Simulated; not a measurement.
Start from BiB in the zinc blende structure (space group F-43m, No. 216; a = 5.492 Å; a hypothetical phase, not in the database extracts checked).

It is then changed as follows: N takes the place of Bi on all its sites; the structure is relaxed again.

Levels (PAW, earlier PAW set): r2SCAN (500 eV, scalar-relativistic without spin-orbit coupling); HSE06+SOC (420 eV, with spin-orbit coupling).

The geometry is relaxed with r2SCAN.

| Property | Value |
|---|---|
| r2SCAN valence-band top at Γ | 0.00, 0.00, 0.00 eV |
| r2SCAN band gap | 4.99 eV |

With HSE06+SOC at the same geometry, the valence-band top at Γ (three highest Kramers pairs, from the VBM) changes from 0.00, 0.00, 0.00 eV to 0.00, 0.00, -0.02 eV; the band gap increases by 0.79 eV, from 4.99 eV to 5.78 eV. The threefold valence maximum splits by Δso ≈ 22 meV.

Single points use the geometry relaxed with r2SCAN. HSE06 gaps are upper bounds (no full band path). Differences between runs with and without spin-orbit coupling are approximate. No phonon test of stability was made.
